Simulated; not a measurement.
Start of a relaxation of (ZnSe)7/(ZnTe)7 zinc blende (110) superlattice on ZnTe:

```
CELL_PARAMETERS angstrom
      4.36992     0.00000     0.00000
      0.00000     6.18000     0.00000
      0.00000     0.00000    28.73823
ATOMIC_POSITIONS crystal
  Zn 0.00000 0.00000 0.00000
  Se 0.50000 0.25000 0.00000
  Zn 0.50000 0.50000 0.06683
  Se 0.00000 0.75000 0.06683
  Zn 0.00000 0.00000 0.13365
  Se 0.50000 0.25000 0.13365
  Zn 0.50000 0.50000 0.20048
  Se 0.00000 0.75000 0.20048
  Zn 0.00000 0.00000 0.26731
  Se 0.50000 0.25000 0.26731
  Zn 0.50000 0.50000 0.33414
  Se 0.00000 0.75000 0.33414
  Zn 0.00000 0.00000 0.40096
  Se 0.50000 0.25000 0.40096
  Zn 0.50000 0.50000 0.47239
  Te 0.00000 0.75000 0.47239
  Zn 0.00000 0.00000 0.54842
  Te 0.50000 0.25000 0.54842
  Zn 0.50000 0.50000 0.62445
  Te 0.00000 0.75000 0.62445
  Zn 0.00000 0.00000 0.70048
  Te 0.50000 0.25000 0.70048
  Zn 0.50000 0.50000 0.77651
  Te 0.00000 0.75000 0.77651
  Zn 0.00000 0.00000 0.85254
  Te 0.50000 0.25000 0.85254
  Zn 0.50000 0.50000 0.92857
  Te 0.00000 0.75000 0.92857
```

Level of theory: PBE (plane waves to 420 eV, PAW). No spin–orbit coupling. Its k-point mesh 6×4×1, Fermi–Dirac width 0.01 eV.

Held fixed: cell quantities a, b, angles; free forces relaxed under 0.02 eV/Å.

**Question.** What does it relax into, and how much energy is released?

**Answer.** The energy falls by 0.181 eV, and the end has space group Pmm2, which the start had and the run cannot lower.

```
CELL_PARAMETERS angstrom
      4.36992     0.00000     0.00000
      0.00000     6.18000     0.00000
      0.00000     0.00000    28.90724
ATOMIC_POSITIONS crystal
  Zn 0.00000 0.01605 0.99978
  Se 0.50000 0.24824 0.99863
  Zn 0.50000 0.51149 0.06560
  Se 0.00000 0.75045 0.06593
  Zn 0.00000 0.00970 0.13326
  Se 0.50000 0.25049 0.13293
  Zn 0.50000 0.50912 0.20048
  Se 0.00000 0.75011 0.20048
  Zn 0.00000 0.00970 0.26771
  Se 0.50000 0.25049 0.26804
  Zn 0.50000 0.51149 0.33537
  Se 0.00000 0.75045 0.33503
  Zn 0.00000 0.01605 0.40119
  Se 0.50000 0.24824 0.40233
  Zn 0.50000 0.48989 0.47206
  Te 0.00000 0.74593 0.47395
  Zn 0.00000 0.99378 0.54972
  Te 0.50000 0.24508 0.54892
  Zn 0.50000 0.49456 0.62468
  Te 0.00000 0.74453 0.62515
  Zn 0.00000 0.99525 0.70048
  Te 0.50000 0.24513 0.70048
  Zn 0.50000 0.49456 0.77629
  Te 0.00000 0.74453 0.77582
  Zn 0.00000 0.99378 0.85124
  Te 0.50000 0.24508 0.85204
  Zn 0.50000 0.48989 0.92890
  Te 0.00000 0.74593 0.92702
```
